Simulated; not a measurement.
Consider the energy of the reaction as written. Reaction: 2 cell C → cell A + cell B. A negative value means that the right-hand side lies lower.

Cell A: a periodic stack of composition Co3Si22, 2.94 g/cm³, strained in plane, with a, b and their angle held at those of Si (diamond, Fd-3m); spin state with PBE: no moments, k-point mesh 9×9×1.
```yaml
crystal:
  lattice:
    - [3.86787, 0.00000, 0.00000]
    - [-1.93393, 3.34967, 0.00000]
    - [0.00000, 0.00000, 34.69746]
  atoms:
    - { symbol: Si, position: [0.00000, 0.00000, 0.99405] }
    - { symbol: Si, position: [0.33333, 0.66667, 0.01666] }
    - { symbol: Si, position: [0.33333, 0.66667, 0.08493] }
    - { symbol: Si, position: [0.66667, 0.33333, 0.10765] }
    - { symbol: Si, position: [0.66667, 0.33333, 0.17592] }
    - { symbol: Si, position: [0.00000, 0.00000, 0.19865] }
    - { symbol: Si, position: [0.00000, 0.00000, 0.26692] }
    - { symbol: Si, position: [0.33333, 0.66667, 0.28966] }
    - { symbol: Si, position: [0.33333, 0.66667, 0.35793] }
    - { symbol: Si, position: [0.66667, 0.33333, 0.38067] }
    - { symbol: Si, position: [0.66667, 0.33333, 0.44894] }
    - { symbol: Si, position: [0.00000, 0.00000, 0.47167] }
    - { symbol: Si, position: [0.00000, 0.00000, 0.53994] }
    - { symbol: Si, position: [0.33333, 0.66667, 0.56267] }
    - { symbol: Si, position: [0.33333, 0.66667, 0.63094] }
    - { symbol: Si, position: [0.66667, 0.33333, 0.65355] }
    - { symbol: Si, position: [0.66667, 0.33333, 0.72206] }
    - { symbol: Co, position: [0.00000, 0.00000, 0.73886] }
    - { symbol: Si, position: [0.33333, 0.66667, 0.75664] }
    - { symbol: Si, position: [0.00000, 0.00000, 0.80409] }
    - { symbol: Co, position: [0.33333, 0.66667, 0.82380] }
    - { symbol: Si, position: [0.66667, 0.33333, 0.84350] }
    - { symbol: Si, position: [0.33333, 0.66667, 0.89096] }
    - { symbol: Co, position: [0.66667, 0.33333, 0.90874] }
    - { symbol: Si, position: [0.00000, 0.00000, 0.92553] }
```

Cell B: a periodic stack of composition CoSi18, 2.51 g/cm³, strained in plane, with a, b and their angle held at those of Si (diamond, Fd-3m); spin state with PBE: no moments, k-point mesh 9×9×1.
```xyz
19
Lattice="3.8679 0.0000 0.0000 -1.9339 3.3497 -0.0001 0.0000 2.2321 28.7745" Properties=species:S:1:pos:R:3 pbc="T T T"
Si     0.0000    -0.0003    -0.1455
Si     0.0000     2.2328     0.6334
Si     0.0000     2.2327     3.0020
Si     1.9339     1.1162     3.7900
Si     1.9339     1.1161     6.1588
Si     1.9339     3.3493     6.9474
Si     1.9339     3.3493     9.3161
Si     0.0000     2.2328    10.1055
Si     0.0000     2.2327    12.4741
Si     1.9339     1.1161    13.2635
Si     0.0000     4.4658    15.6321
Si     1.9339     3.3493    16.4208
Si     1.9339     3.3492    18.7896
Si     0.0000     2.2327    19.5776
Si     0.0000     2.2326    21.9463
Si     0.0000     4.4657    22.7252
Si     0.0000     4.4653    25.1085
Co     1.9339     3.3487    25.6771
Si     0.0000     2.2322    26.2456
```

Cell C: a periodic stack of composition Co2Si20, 2.74 g/cm³, strained in plane, with a, b and their angle held at those of Si (diamond, Fd-3m); spin state with PBE: no moments, k-point mesh 9×9×1.
```
CELL_PARAMETERS angstrom
      3.86787     0.00000     0.00001
     -1.93393     3.34967     0.00000
      1.93403     1.11661    31.81631
ATOMIC_POSITIONS crystal
  Si 0.00356 0.00178 0.99517
  Si 0.32046 0.66023 0.01980
  Si 0.27061 0.63530 0.09434
  Si 0.58742 0.29371 0.11909
  Si 0.53777 0.26888 0.19356
  Si 0.85459 0.92730 0.21832
  Si 0.80481 0.90241 0.29278
  Si 0.12161 0.56081 0.31757
  Si 0.07200 0.53600 0.39202
  Si 0.38880 0.19440 0.41681
  Si 0.33901 0.16951 0.49126
  Si 0.65584 0.82792 0.51603
  Si 0.60618 0.80309 0.59050
  Si 0.92300 0.46150 0.61524
  Si 0.87315 0.43657 0.68979
  Si 0.19005 0.09502 0.71442
  Si 0.14082 0.07041 0.78902
  Co 0.46005 0.73002 0.81026
  Si 0.78175 0.39088 0.82766
  Si 0.41186 0.70593 0.88193
  Co 0.73356 0.36678 0.89932
  Si 0.05278 0.02639 0.92057
```

Plane-wave PAW calculations with the program, its default PAW set, cutoff 420 eV. The structures are at rest with PBE, within the held lattices. Neutral cells; Fermi-Dirac smearing of at most 0.05 eV in the solids, energies taken to zero width. Larger cells are relaxed from a start prepared with the learned potential CHGNet till forces fall under 0.03 eV/Å, which some starts already meet. A dispersion term (D3(BJ), or D4 for r2SCAN) was computed beside these levels and is taken off wherever the name lacks it. No zero-point or thermal terms. The structures are the rest points that the relaxations reached, not proven lowest. No correction for cell size. Cell A has symmetry P-3m1 and got no random move, so less symmetric positions, which may lie lower, weren't tried. Cell C has symmetry R-3m and got no random move, so less symmetric positions, which may lie lower, weren't tried.

Problem. Give the value at the level PBE.

Solution. 0.06 eV, for 2 cell C → cell A + cell B.
